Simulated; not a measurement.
System: AlB2-type AlB2. Method: revPBE (plane waves, PAW).

Numerical settings: plane-wave cutoff 520 eV, 24×24×18 k mesh (along the axes of the cell as run), Fermi–Dirac smearing 0.05 eV, scalar-relativistic PAW data made under PBE.

Properties against volume:

Shape and atoms are relaxed at each volume.

```
V (Å³/atom)  P (GPa)  c (Å)  a (Å)
-----------  -------  -----  -----
8.369           7.66  3.249  2.987
8.544           3.64  3.280  3.004
8.718           0.01  3.311  3.020
8.892          -3.29  3.342  3.036
9.067          -6.27  3.372  3.052
```

Note: the bulk modulus comes from volumes at which shape and atoms were relaxed.
